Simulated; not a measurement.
A structure of tetragonal HfO2 (0 0 1) on diamond (0 0 1) (film strained to the substrate, faces as cut) off equilibrium:

```yaml
crystal:
  lattice:
    - [3.57155, 0.00000, 0.01170]
    - [0.00000, 3.57155, -0.00958]
    - [-0.79125, -0.08327, 29.78815]
  atoms:
    - { symbol: C, position: [0.03051, 0.99193, 0.05669] }
    - { symbol: C, position: [0.53004, 0.49212, 0.05668] }
    - { symbol: C, position: [0.18378, 0.33917, 0.03021] }
    - { symbol: C, position: [0.87371, 0.64915, 0.03080] }
    - { symbol: C, position: [0.54097, 0.99414, 0.11827] }
    - { symbol: C, position: [0.04071, 0.49430, 0.11651] }
    - { symbol: C, position: [0.77413, 0.23146, 0.08750] }
    - { symbol: C, position: [0.29757, 0.75510, 0.08744] }
    - { symbol: C, position: [0.05172, 0.99679, 0.17769] }
    - { symbol: C, position: [0.55165, 0.49680, 0.17769] }
    - { symbol: C, position: [0.29460, 0.24695, 0.14761] }
    - { symbol: C, position: [0.79775, 0.74382, 0.14761] }
    - { symbol: C, position: [0.56302, 0.99931, 0.23768] }
    - { symbol: C, position: [0.06292, 0.49943, 0.23762] }
    - { symbol: C, position: [0.80697, 0.24772, 0.20768] }
    - { symbol: C, position: [0.30755, 0.74830, 0.20768] }
    - { symbol: C, position: [0.07472, 0.00236, 0.29758] }
    - { symbol: C, position: [0.57418, 0.50169, 0.29758] }
    - { symbol: C, position: [0.31862, 0.25072, 0.26759] }
    - { symbol: C, position: [0.81873, 0.75061, 0.26765] }
    - { symbol: C, position: [0.58750, 0.00305, 0.35762] }
    - { symbol: C, position: [0.08452, 0.50652, 0.35763] }
    - { symbol: C, position: [0.83023, 0.25337, 0.32759] }
    - { symbol: C, position: [0.33022, 0.75337, 0.32756] }
    - { symbol: C, position: [0.10804, 0.01965, 0.41776] }
    - { symbol: C, position: [0.58706, 0.49592, 0.41775] }
    - { symbol: C, position: [0.34174, 0.25615, 0.38696] }
    - { symbol: C, position: [0.84193, 0.75633, 0.38871] }
    - { symbol: C, position: [0.70290, 0.91752, 0.47562] }
    - { symbol: C, position: [0.01655, 0.60186, 0.47493] }
    - { symbol: C, position: [0.85395, 0.25968, 0.44868] }
    - { symbol: C, position: [0.35316, 0.75845, 0.44823] }
    - { symbol: Hf, position: [0.33593, 0.80494, 0.53173] }
    - { symbol: Hf, position: [0.82564, 0.31246, 0.61700] }
    - { symbol: O, position: [0.83535, 0.81118, 0.58132] }
    - { symbol: O, position: [0.33643, 0.30918, 0.56521] }
    - { symbol: Hf, position: [0.34087, 0.83125, 0.70488] }
    - { symbol: Hf, position: [0.84795, 0.33501, 0.79263] }
    - { symbol: O, position: [0.83539, 0.82728, 0.66995] }
    - { symbol: O, position: [0.85661, 0.83418, 0.75818] }
    - { symbol: O, position: [0.33374, 0.32556, 0.65198] }
    - { symbol: O, position: [0.35333, 0.33257, 0.73977] }
    - { symbol: Hf, position: [0.36420, 0.84878, 0.88063] }
    - { symbol: Hf, position: [0.86194, 0.35755, 0.96638] }
    - { symbol: O, position: [0.85694, 0.84703, 0.84596] }
    - { symbol: O, position: [0.85783, 0.84755, 0.93257] }
    - { symbol: O, position: [0.35655, 0.34485, 0.82801] }
    - { symbol: O, position: [0.35322, 0.35023, 0.91678] }
```

These are PBE (plane waves to 420 eV, PAW) values and carry that method's errors. Scalar-relativistic, without spin–orbit coupling; the runs are not spin-polarised. Its k-point mesh 7×7×1, Fermi–Dirac width 0.05 eV.

### Question
What forces act on the atoms (eV/Å, in the order given), and what is the pressure?

### Answer
```csv
atom,Fx,Fy,Fz
C1,0.232,-0.076,0.382
C2,0.295,0.170,0.810
C3,1.929,-1.358,-0.353
C4,-1.919,1.208,-0.554
C5,0.065,-0.052,0.201
C6,-0.017,0.012,0.444
C7,-0.439,-0.356,-0.081
C8,0.555,0.499,0.220
C9,0.005,-0.011,-0.103
C10,0.012,-0.015,-0.097
C11,0.119,-0.045,-0.118
C12,-0.068,0.083,-0.088
C13,-0.002,0.001,0.002
C14,0.006,-0.008,-0.003
C15,-0.043,-0.043,-0.047
C16,0.065,0.062,-0.046
C17,0.055,0.051,0.034
C18,-0.052,-0.053,0.036
C19,0.009,0.000,-0.005
C20,0.000,0.010,0.000
C21,-0.061,0.111,0.111
C22,0.067,-0.100,0.091
C23,-0.003,0.004,0.078
C24,-0.003,0.011,0.103
C25,0.482,0.547,-0.067
C26,-0.410,-0.573,-0.027
C27,-0.048,0.049,-0.091
C28,0.013,-0.005,-0.404
C29,0.168,1.548,0.200
C30,0.003,-1.805,0.074
C31,-0.057,-0.028,-0.326
C32,-0.033,0.087,-1.193
Hf33,-0.178,0.161,1.112
Hf34,-0.029,-0.019,-0.423
O35,-0.058,-0.060,0.175
O36,0.082,0.108,0.254
Hf37,0.031,-0.008,-0.201
Hf38,0.019,-0.001,0.218
O39,0.013,0.007,0.062
O40,-0.020,0.006,-0.077
O41,0.024,-0.025,0.188
O42,0.005,0.000,0.075
Hf43,-0.038,-0.026,0.331
Hf44,-0.378,0.533,-0.648
O45,-0.026,0.016,-0.211
O46,0.046,-0.562,-0.223
O47,-0.024,-0.006,-0.001
O48,-0.393,-0.049,0.183
```

Pressure: 2.34 GPa.
